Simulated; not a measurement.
# Defect calculation: Y_Ga+V_N in wurtzite GaN

These are PBE, PAW (plane waves to 420 eV) values and carry that method's errors. Cell: 96 sites, 3×2×2 repeats of a cell of 8 atoms; final energies on a 2×2×2 shifted mesh. Sites at the start: the Ga site; N 1.98 Å away, along c. Finite-size correction: monopole term and site-potential alignment. Dielectric constants: PBE linear response of the host. Host gap at this level: 1.71 eV. A cell of this size leaves errors of a few tenths of an eV. Levels are measured in PBE's own, too narrow, gap. Spin–orbit coupling is left out. Each state is the lowest found from its start.

Formation energies E_f are given with the Fermi level at the valence-band maximum. Chemical conditions: Ga-rich (Δμ(Ga) = 0.00 eV, Δμ(N) = -0.88 eV, Δμ(Y) = -2.52 eV, bounded by YN (Fm-3m); only phases computed here count, gases as isolated molecules at 0 K); N-rich (Δμ(Ga) = -0.88 eV, Δμ(N) = 0.00 eV, Δμ(Y) = -3.40 eV, bounded by YN (Fm-3m); only phases computed here count, gases as isolated molecules at 0 K). Reference phases: Ga: alpha gallium, N: N2 molecule in a box, Y: hcp Y.

The name describes the start; the neighbours show where the atoms ended.

Charges with a result: +2, +1, 0, −1. Others weren't obtained, and one of them could lie lower, also by skipping a charge.

```
charge         moment (μB)  largest move off a lattice site (Å)  neighbours of the last Y atom of the defect at the end (Å)  image correction with alignment (eV)  E_f, Ga-rich (eV)  E_f, N-rich (eV)
------  ------------------  -----------------------------------  ----------------------------------------------------------  ------------------------------------  -----------------  ----------------
+2*                    1.0                                 0.27                                      N 2.17, N 2.17, N 2.17                                     –                  –                 –
+1      not spin-polarised                                 0.16                                      N 2.17, N 2.17, N 2.17                                  0.23               1.68              2.56
0*                     1.0                                 0.21           N 2.19, N 2.20, N 2.20, Ga 3.04, Ga 3.06, Ga 3.06                                     –                  –                 –
−1*     not spin-polarised                                 0.23           N 2.20, N 2.22, N 2.23, Ga 2.95, Ga 2.97, Ga 2.98                                     –                  –                 –
```

* At this level the carrier isn't localised at the defect: at charge +2 holes occupy the valence band; at charge 0 electrons occupy the conduction band; at charge −1 electrons occupy the conduction band. Such a state is shallow or no state of the defect, and this cell gives it no level.

Flagged in the runs: a host whose relaxation on this sampling wasn't shown to rest, a strain field that reaches the edge of the cell.

All states together cost around 10 core-hours (rough).
